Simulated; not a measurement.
Take Bi₂Se₃ in the Bi2Te3 type structure (space group R-3m, No. 166) as the base.

```yaml
crystal:
  lattice:
    - [2.04070, 1.17820, 9.22188]
    - [-2.04070, 1.17820, 9.22188]
    - [0.00000, -2.35639, 9.22188]
  atoms:
    - { symbol: Bi, position: [0.40185, 0.40185, 0.40185] }
    - { symbol: Bi, position: [0.59815, 0.59815, 0.59815] }
    - { symbol: Se, position: [0.00000, 0.00000, 0.00000] }
    - { symbol: Se, position: [0.20782, 0.20782, 0.20782] }
    - { symbol: Se, position: [0.79218, 0.79218, 0.79218] }
```

The values are results of PBEsol-D3(BJ), spin-orbit coupling left out, not measurements.

For the base:

The lattice parameter a is 7.713 bohr and the c/a ratio is 6.778.

It is then changed as follows: full substitution Se → Pd, then cell and atoms are relaxed.

How does this affect the lattice parameter a and c/a ratio?

The lattice parameter a falls by 1.276 bohr to 6.437 bohr; the c/a ratio goes up by 1.7223 (6.778 → 8.501).

Stability against distortions was not tested. As relaxed here, Bi2Pd3 is a hypothetical phase, not in the database extracts checked. The final runs are not spin-polarised. Bi2Pd3 changed shape or symmetry markedly on relaxing and may have left the parent's structure type. The program warned that a D3 coordination switch lies within reach, so dispersion energies are less smooth here.
